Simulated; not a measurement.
## TO phonon frequency at L of zinc-blende InN (metastable phase) at several levels of theory

No measured value is used here.

```
level (code)         value (cm⁻¹)  cell (Å³/atom)
-------------------  ------------  --------------
LDA                  494           15.07
PBE                  457           16.09
PBEsol               478           15.50
PBE-D3(BJ)           473           15.75
```

LDA, PBE, PBEsol, PBE-D3(BJ): the solid has no gap at this level, which affects its response. PBE-D3(BJ): the dispersion coefficients are held fixed in the derivatives. Each level is taken at its own relaxed cell. The program's density-functional and Hartree–Fock values are scalar-relativistic unless marked +SOC, with PAW data made under PBE.

The program is an electronic-structure code.
